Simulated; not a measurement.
## Effect of pressure 30 GPa on TaS2

The parent structure is TaS₂ in the CdI2 type structure (space group P-3m1, No. 164; a = 3.366 Å, c = 5.954 Å; layered, stacked along the Cartesian z axis).

Modification: cell and atoms relaxed at a pressure of 30 GPa.

The values are results of r2SCAN+rVV10/PAW, without spin-orbit coupling, not measurements. Γ-centred 16×16×8 mesh, Fermi–Dirac width 0.05 eV.

```csv
quantity,base,changed,shift
volume per atom,19.48 Å³,14.68 Å³,-4.80 Å³
density,6.96 g/cm³,9.24 g/cm³,+2.28 g/cm³
lattice parameter a,3.366 Å,3.137 Å,-0.229 Å
c/a ratio,1.769,1.647,-0.122
enthalpy H = E + PV relative to the base's energy,–,+3.07 eV/atom,–
band gap,zero,zero,–
```

Final structure:

```xyz
3
Lattice="3.1373 0.0000 0.0000 -1.5687 2.7170 0.0000 0.0000 0.0000 5.1666" Properties=species:S:1:pos:R:3 pbc="T T T"
Ta     0.0000     0.0000     0.0000
S      0.0000     1.8113     1.5549
S      1.5687     0.9057     3.6118
```

Load acts through the strain it causes; cell and atoms are relaxed under it. Stability against distortions was not tested. Competing high-pressure phases were not computed. All final runs are without spin polarisation. An odd electron count without spin: TaS2.
